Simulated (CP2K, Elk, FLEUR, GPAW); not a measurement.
# Code comparison for Ca₃Eu (Pm-3m, 4 atoms in the cell)

Self-consistent single point.

```
CELL_PARAMETERS angstrom
      5.53676     0.00000     0.00000
      0.00000     5.53676     0.00000
      0.00000     0.00000     5.53676
ATOMIC_POSITIONS crystal
  Ca 0.50000 0.00000 0.50000
  Ca 0.00000 0.50000 0.50000
  Ca 0.50000 0.50000 0.00000
  Eu 0.00000 0.00000 0.00000
```
Moments meant for the start (each program seeds them in its own way; μB, in the order of the atoms Ca Ca Ca Eu): 0.0 0.0 0.0 7.0.

All programs got the same cell, k-point mesh and kind of occupations, and the same starting moments (in CP2K's words: SMEAR/METHOD = GAUSSIAN; SIGMA = 0.136 eV); potentials, basis and cutoffs are each program's usual ones.

| code | model | size of the net moment (μB/atom) | k-points | cutoff |
|---|---|---|---|---|
| CP2K | LDA (Pade form), GPW, DZVP-MOLOPT-SR-GTH basis, GTH-PADE potentials (GTH_POTENTIALS) | 1.90 | 36 | grid 800 Ry |
| Elk | LDA (PW92), all-electron FP-LAPW, Elk's shipped species files, default APW+lo basis | 1.87 | 10 | default |
| GPAW | LDA (Perdew-Wang 92), GPAW PAW datasets LDA (gpaw-data 1.0.1) | 1.86 | 10 | 800 eV |
| FLEUR | LDA (Vosko-Wilk-Nusair), all-electron FLAPW (FLEUR), scalar-relativistic valence | 1.86 | 10 | Kmax 3.8 1/bohr |

The spread over the programs that give each value: size of the net moment within 0.04 μB/atom.

The starting cell comes from a database of computed structures (which also holds hypothetical and non-ambient phases and stackings), without a prior relaxation at this level. Its lattice was rescaled by a random factor within 2.5 % of one. On CP2K's run: Spin-orbit coupling is off. With one magnetic atom in the cell only a parallel order is possible. With U or open f shells several self-consistent states can exist. The f electrons are in the valence without U or exact exchange, which can misplace them near the Fermi level. Spin-orbit terms, which matter for f shells, are left out. Values carry the incompleteness of an atom-centred basis.

Question: Why do the programs differ, and what cannot be compared?

Answer: Differences of this kind can come from the potentials, where these differ, and from what each basis and cutoff leave unconverged. The zero of total energies and Fermi levels follows the potentials and each program's conventions, so they are not compared here. CP2K uses small atom-centred bases, whose incompleteness enters pressures, forces and empty levels differently from a plane-wave cutoff. Elk and FLEUR treat all electrons, but the usual bases taken here (sphere radii, linearisation, local orbitals, empty states) were not tested for convergence, so the values are no reference for the others. Site moments depend on each program's spheres or projections; the total moment of the cell does not. The programs reduce the same mesh by symmetry to different extents, which changes the work and not the result.

Left out of this page: unnamed code (with a known weakness of the program); Quantum ESPRESSO (failed or unconverged).
